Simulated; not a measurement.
# Cu2ZnSnS4: energy against strain

Cu2ZnSnS4 (I-4, 20.436 Å³/atom and stress up to 0.01 GPa in the relaxed cell, c along z) under a strain ε along a (axis x), the other axes held. PBE in a plane-wave DFT program (PAW, default set), 420 eV, 9×9×9 Γ-centred mesh, Fermi-Dirac smearing 0.05 eV; ions are relaxed, or left where forces stay under 0.02 eV/Å, within the symmetry of each cell.

Here s stands for strain and y for E less E0.

```csv
strain (%),E less E0 (meV/atom)
-1.50,1.33
-0.75,0.33
0.00,0.00
0.75,0.33
1.50,1.31
3.00,?
```

The 5 complete rows are fitted with a parabola, y against s. Least squares gives y = 0.000 - 0.0053·s + 0.5867·s². Residuals (row less fit): 0.002, -0.004, 0.000, 0.004, -0.002; standard error 0.004 (degrees of freedom: 2). Twice the quadratic coefficient over the volume, 2 × 0.5867 meV × 10⁴ × 0.1602 / 20.436 Å³, is the elastic constant C11 = 92.0 ± 0.3 GPa (± standard error of the fit, which holds the terms cut off).

### Question
Estimate the missing y (s = 3.00); what did the run itself give?

### Answer
y = 0.000 - 0.0053 × 3.00 + 0.5867 × 3.00² = 5.264 meV/atom. The calculation gives 5.13 meV/atom, 0.134 meV/atom below the prediction (2.6 % of the range of y in the table). The row lies outside the fitted rows, so this is an extrapolation. The scatter of the fitted rows lies at the last printed digit.

A polynomial of degree 3 through the 8 other runs of the series gives 5.13 there, so most of the miss is curvature that the fit leaves out. This level leaves no gap over 0.05 eV at strain 0.00, 0.75, 1.50, 3.00 %. The start is a measured cell from the literature; how it stands against other phases or cation orders wasn't checked. Rows are the converged runs of the series near zero and its far end; series whose fitted rows scatter by over a few per cent of the range, as at a crossing or softening among them, aren't shown in this form, nor equations of state whose B0' disagrees with the runs' pressures. Most that stay on the fit to the last digits aren't either.
